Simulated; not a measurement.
Relaxation of the outer planes of the (110) surface of tetragonal CuAl2 in its 1x1 cell (cut with top plane Al, bottom plane Al), outermost plane spacing 0.78 Å in the ideal cut (one of several cuts of this face), with 1 Cu a cell over the bulk's ratio.

These are PBE (plane waves to 420 eV, PAW) values and carry that method's errors.

Set-up: 16 atoms, Al10Cu6, 10.1 Å thick at the start (thin: gaps and levels are the slab's own); mesh 9x9x1; 0.1 eV smearing; dipole correction on; all atoms relaxed; start symmetry kept, larger cells not searched; no spin, no spin-orbit, no U.

```
plane  atoms  bulk spacing to the next (Å)  relaxed spacing (Å)  change (%)  rumpling (Å)
-----  -----  ----------------------------  -------------------  ----------  ------------
1         Al                         0.782                  ___         ___          0.00
2       2 Cu                         0.782                0.668       -14.6          0.00
```

Question: What belongs in the gaps?

Answer: 
- 1, relaxed spacing (Å): 0.467
- 1, change (%): -40.2
